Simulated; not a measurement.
A geometry from early in the relaxation of a constructed model of the (111) surface of fcc Pd, a pseudomorphic layer of Cu in the other hollow (bottom of the slab: a bare face, its two planes held).

```yaml
crystal:
  lattice:
    - [2.78861, 0.00000, 0.00000]
    - [-1.39431, 2.41501, 0.00000]
    - [0.00000, 0.00000, 30.00000]
  atoms:
    - { symbol: Pd, position: [0.33333, 0.66666, 0.27147] }
    - { symbol: Pd, position: [0.66667, 0.33333, 0.34737] }
    - { symbol: Pd, position: [0.00000, 0.00000, 0.42326] }
    - { symbol: Pd, position: [0.33333, 0.66666, 0.49916] }
    - { symbol: Pd, position: [0.66667, 0.33333, 0.57505] }
    - { symbol: Pd, position: [0.00000, 0.00000, 0.65095] }
    - { symbol: Cu, position: [0.66667, 0.33333, 0.72853] }
```

Model: 7-atom slab, 13.7 Å thick at the start, 15x15x1 mesh, Fermi-Dirac 0.1 eV, dipole correction, one frame; held to the start's symmetry, so lower structures may exist; no spin, no spin-orbit, no U.

Which of the free atoms feel forces over three tenths of the largest in PBE, and what are they? Held atoms (counted from 1): 1, 2.



```csv
atom,Fx (eV/Å),Fy,Fz
Pd6,0.00,0.00,0.86
Cu7,0.00,0.00,-0.78
```
